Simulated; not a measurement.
Results of r²SCAN+rVV10 (plane waves, PAW) for rock-salt CeN.

Numerical settings: plane-wave cutoff 500 eV, 14×14×14 k mesh, Fermi–Dirac smearing 0.05 eV, no spin polarisation, scalar-relativistic PAW data made under PBE.

Computed at the level's own relaxed cell.

Question: Estimate the equilibrium volume per atom and lattice constant a that the calculation returns.

Answer: 
* **equilibrium volume per atom**: 15.83 Å³/atom
* **lattice constant a**: 5.022 Å

Note: the run has no spin polarisation, so it can have missed a magnetic state; the 4f shell is treated without U or exact exchange, so its levels and filling can be wrong.

Spin–orbit coupling is not included.

Computed values are for the static lattice.

Computing time: roughly 30 core-seconds.
